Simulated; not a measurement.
chalcopyrite ZnGeP2: the defect P interstitial

Level of theory: PBE, PAW (plane waves to 420 eV). A supercell of 64 sites (2×2×1 repeats of a cell of 16 atoms) was used; the energies come from a 2×2×2 shifted sampling of its zone. Site at the start: void with 2Ge2Zn nearest. Finite-size correction: monopole term and site-potential alignment. Dielectric constants: PBE linear response of the host. Host gap at this level: 1.14 eV. A cell of this size leaves errors of a few tenths of an eV. The semilocal functional narrows the gap, so deep levels can fall outside it. Spin–orbit coupling is left out. Each state is the lowest found from its start.

The name describes the start; the neighbours show where the atoms ended.

Charges with a result: +2, +1, 0, −1, −2. Others weren't obtained, and one of them could lie lower, also by skipping a charge.

```
charge         moment (μB)  largest move off a lattice site (Å)  neighbours of the last P atom of the defect at the end (Å)  image correction with alignment (eV)
------  ------------------  -----------------------------------  ----------------------------------------------------------  ------------------------------------
+2*               quenched                                 0.63                    P 2.06, Ge 2.35, Zn 2.52, P 2.73, P 2.79                                     –
+1      not spin-polarised                                 0.59           P 2.07, Ge 2.32, Zn 2.50, P 2.70, P 2.74, Zn 3.02                                  0.26
0                      1.0                                 1.08           P 2.09, Ge 2.28, Zn 2.39, P 2.99, P 3.00, Ge 3.09                                  0.00
−1      not spin-polarised                                 0.78  P 2.12, Ge 2.23, Zn 2.49, P 2.77, P 2.82, Zn 2.94, Ge 3.20                                 -0.03
−2*               quenched                                 0.77  P 2.12, Ge 2.23, Zn 2.50, P 2.77, P 2.83, Zn 2.94, Ge 3.21                                     –
```

* At this level the carrier isn't localised at the defect: at charge +2 holes occupy the valence band; at charge −2 electrons occupy the conduction band. Such a state is shallow or no state of the defect, and this cell gives it no level.

Starting moments that weren't kept: charge +2 began with 1 μB and ended with 0.0; charge −2 began with 1 μB and ended with 0.0.

No other site or start that was run ended lower by more than 0.1 eV.

Transition levels above the valence-band maximum: ε(+1/0) = 0.33 eV; ε(0/−1) = 0.54 eV. On the lower envelope of the bound states, inside the gap: (+1/0) at 0.33 eV; (0/−1) at 0.54 eV.

Flagged in the runs: a host whose relaxation on this sampling wasn't shown to rest, a strain field that reaches the edge of the cell.
